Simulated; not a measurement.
ZnCl2 (P4₂/nmc, No. 137), treated with PBE-D3(BJ) (PAW).

Numerical settings: plane-wave cutoff 500 eV, scalar-relativistic PAW data made under PBE.

Computed at the level's own relaxed cell.

Task: What does this level give for the equilibrium volume per atom, lattice parameter a and c axis length?

Result: 
equilibrium volume per atom: 24.28 Å³/atom
lattice parameter a: 3.678 Å
c axis length: 10.767 Å

Static lattice: no zero-point or thermal effects.

The result took around 2.2 core-minutes (rough).
